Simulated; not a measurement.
Start of a relaxation of fcc Pd (1 1 1) on zinc-blende InAs (1 1 1) (film strained to the substrate, faces as cut), prepared with a machine-learned potential:

```xyz
52
Lattice="7.5759 0.0000 0.0035 -3.7879 6.5609 0.0007 0.9590 0.1922 23.9546" Properties=species:S:1:pos:R:3 pbc="T T T"
As    -2.3777     5.2225     0.8171
As     2.7406     6.0896     0.8334
As     2.6543     1.7349     0.7381
As     1.0208     4.4172     4.2882
As    -2.7158     6.5684     4.3463
As     4.8100     2.2506     4.2751
As     3.5513     4.3797     7.9227
As    -0.2143     6.5813     7.9219
As    -0.2327     2.2005     7.9078
As    -1.4801     4.3844    11.4741
As     2.2990     6.5804    11.5724
As     2.2968     2.2047    11.5597
In    -1.4469     4.3647     3.2345
In     2.3270     6.6337     3.4462
In     2.2416     2.2224     3.3411
In     1.0303     4.3862     6.9859
In    -2.7468     6.5702     7.0243
In     4.8194     2.2046     6.9687
In     3.5560     4.3965    10.6058
In    -0.2204     6.6069    10.6044
In    -0.2173     2.1688    10.5865
In    -1.7251     4.1923    14.1673
In     2.3823     7.3165    14.1905
In     2.0513     1.6223    14.1990
Pd     5.1778     2.2579    16.2162
Pd     2.5430     3.1859    16.3127
Pd    -0.1491     4.0529    16.2979
Pd     4.6311     5.0967    16.3289
Pd     1.9402     5.9209    16.3886
Pd     3.0964     0.2730    16.2459
Pd     0.3264     1.2797    16.2642
Pd     3.5760     6.2868    18.5668
Pd     4.6502     0.6839    18.5356
Pd     1.9839     1.5762    18.4964
Pd     6.8174     2.4927    18.5084
Pd     4.1467     3.4815    18.5259
Pd     1.4027     4.3544    18.5684
Pd    -1.2568     5.3437    18.5132
Pd     5.7982     3.7549    20.7244
Pd     2.9956     4.7065    20.7443
Pd     0.3535     5.6395    20.7634
Pd    -2.3667     6.5907    20.7306
Pd     6.2765     0.9303    20.7918
Pd     3.5938     1.9543    20.7674
Pd     0.8640     2.7949    20.7581
Pd     0.3659     1.3233    23.0458
Pd     5.3130     2.2216    23.0247
Pd     2.4343     3.2103    23.0292
Pd    -0.2029     4.0966    23.0872
Pd     4.6183     4.9189    22.9000
Pd     1.9322     5.9833    23.1163
Pd     3.0447     0.3352    22.9327
```

Method: PBE (plane waves to 420 eV, PAW). No spin–orbit coupling; the runs are not spin-polarised. Its k-point mesh 4×4×1, Fermi–Dirac width 0.05 eV.

Held fixed: cell quantities a, b, gamma; free forces relaxed under 0.04 eV/Å.

Problem. What does it relax into, and how much energy is released?

Solution. The energy falls by 0.813 eV, and the end has space group P1.

```xyz
52
Lattice="7.5758 -0.0001 0.0309 -3.7880 6.5608 0.0376 1.0457 0.3767 23.7988" Properties=species:S:1:pos:R:3 pbc="T T T"
As    -1.6894     4.9799     0.7287
As     2.1966     6.4281     0.7688
As     2.8067     2.4973     0.7339
As     1.0996     4.6060     4.3053
As    -2.6861     6.8106     4.3162
As     4.9034     2.4312     4.3125
As     3.6064     4.5843     7.9334
As    -0.1732     6.7664     7.8978
As    -0.1727     2.4004     7.8439
As    -1.4246     4.5436    11.4607
As     2.3353     6.7643    11.4993
As     2.3163     2.3564    11.4591
In    -1.4225     4.6330     3.4176
In     2.3670     6.8033     3.4629
In     2.3831     2.4327     3.4247
In     1.0976     4.5909     6.9918
In    -2.7005     6.7708     7.0044
In     4.8744     2.4112     7.0021
In     3.6184     4.5621    10.6334
In    -0.1879     6.7633    10.5786
In    -0.1893     2.3630    10.5037
In    -1.5732     4.3523    14.1155
In     2.4306     7.2554    14.1191
In     2.2120     1.8882    14.0843
Pd     5.2240     2.3418    15.9736
Pd     2.5784     3.2941    16.2384
Pd    -0.0618     4.1335    16.2265
Pd     4.6619     5.1597    16.2078
Pd     1.9855     5.9908    16.3126
Pd     3.1313     0.3355    16.0189
Pd     0.3919     1.3483    16.0109
Pd     3.6538     6.3457    18.4685
Pd     4.6702     0.7355    18.4098
Pd     2.0027     1.6071    18.3268
Pd     6.8358     2.5263    18.3695
Pd     4.1950     3.5274    18.4210
Pd     1.4906     4.4638    18.4908
Pd    -1.2117     5.3722    18.4045
Pd     5.6993     3.7759    20.6920
Pd     3.1154     4.8341    20.7379
Pd     0.3608     5.6697    20.7127
Pd    -2.2555     6.5541    20.6484
Pd     6.2967     0.9858    20.6694
Pd     3.6077     1.9428    20.6533
Pd     0.8919     2.8274    20.5457
Pd     0.5452     1.2667    22.7193
Pd     5.5058     1.9756    23.1225
Pd     2.3934     3.2724    22.7670
Pd    -0.2569     3.8904    22.7635
Pd     4.6764     5.0098    23.4963
Pd     1.6661     5.8105    23.1305
Pd     3.1229     0.6611    23.0615
```
